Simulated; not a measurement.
Quick settings and what they miss: the (001) slab of ZnF2 (cut from a parent of space group no. 136; 24 atoms in the cell)

Self-consistent single point.

```
ZnF2
1.0
    4.77913     0.00000     0.00000
    0.00000     4.77913     0.00000
    0.00000     0.00000    22.96520
Zn F
8 16
Direct
  0.50000   0.50000   0.26127
  0.00000   0.00000   0.32948
  0.50000   0.50000   0.39768
  0.00000   0.00000   0.46590
  0.50000   0.50000   0.53410
  0.00000   0.00000   0.60232
  0.50000   0.50000   0.67052
  0.00000   0.00000   0.73874
  0.69686   0.69686   0.32948
  0.30314   0.30314   0.32948
  0.80314   0.19686   0.26127
  0.19686   0.80314   0.26127
  0.69686   0.69686   0.46590
  0.30314   0.30314   0.46590
  0.80314   0.19686   0.39768
  0.19686   0.80314   0.39768
  0.69686   0.69686   0.60232
  0.30314   0.30314   0.60232
  0.80314   0.19686   0.53410
  0.19686   0.80314   0.53410
  0.69686   0.69686   0.73874
  0.30314   0.30314   0.73874
  0.80314   0.19686   0.67052
  0.19686   0.80314   0.67052
```

Method: PBE (plane waves, PAW).

Base settings: basis.ecutwfc = 30.9 Ry; kpoints.mp_grid.grid = 3 3 1; hamiltonian.xc = pbe; hamiltonian.pseudopotentials = {kind: paw} (the program's default PAW files); scf.occupations.method = cold; scf.occupations.width = 0.0147 Ry.

Tight run (finer mesh or higher cutoff; not a proven limit): basis.ecutwfc: 30.9 Ry → 43.4 Ry; kpoints.mp_grid.grid: 3 3 1 → 5 5 1; scf.convergence.dr2_threshold: default (1e-07 eV) → 1e-09 eV. It gave top of the valence band (on the code's own zero) -1.44 eV; gap on the k-point mesh 3.01 eV; pressure averaged over the cell with its vacuum -0.49 GPa; largest force (vector length) 1.590 eV/Å.

Quick runs, as changes from the base:
- A: basis.ecutwfc: 30.9 Ry → 15.4 Ry; kpoints.mp_grid.grid: 3 3 1 → 2 2 1; scf.occupations.width: 0.0147 Ry → 0.01 Ry
- B: kpoints.mp_grid.grid: 3 3 1 → 4 4 1; scf.convergence.dr2_threshold: default (1e-07 eV) → 0.0001 eV
- C: basis.ecutwfc: 30.9 Ry → 15.4 Ry; kpoints.mp_grid.grid: 3 3 1 → 4 4 1; scf.occupations.method: cold → gaussian; scf.occupations.width: 0.0147 Ry → 0.02 Ry; scf.convergence.dr2_threshold: default (1e-07 eV) → 0.001 eV
- D: basis.ecutwfc: 30.9 Ry → 18.4 Ry

Gaps are read on each run's own mesh, which may miss the band edges.

The count of work is k-points × plane waves × bands × iterations; it is no time. 

The starting cell comes from a database of computed structures (which also holds hypothetical and non-ambient phases and stackings), without a prior relaxation at this level. The slab is cut from that crystal, and its faces are unrelaxed. Its lattice was rescaled in the plane by a random factor within 2.5 % of one. Spin polarisation is off, though cut faces can carry moments; a gap of a slab can lie between surface states. In the base run, forces exceed 1 eV/Å.

| run | energy less tight (meV/atom) | largest miss in a force vector (eV/Å) | gap on the mesh less tight (eV) | count of work / tight |
|---|---|---|---|---|
| A | 7057.7 | 0.866 | 0.379 | 0.096 |
| B | 5.1 | 0.004 | -0.016 | 0.27 |
| C | 7041.6 | 0.819 | 0.389 | 0.11 |
| D | 2161.7 | 0.251 | 0.399 | 0.13 |

Among the runs at the tight run's level, the energy misses run from 5.1 to 7057.7 meV/atom.

Left out of this page: 1 run of the series outside the window shown, repeating another row's setting, or not comparable.

Keys are those of the program.
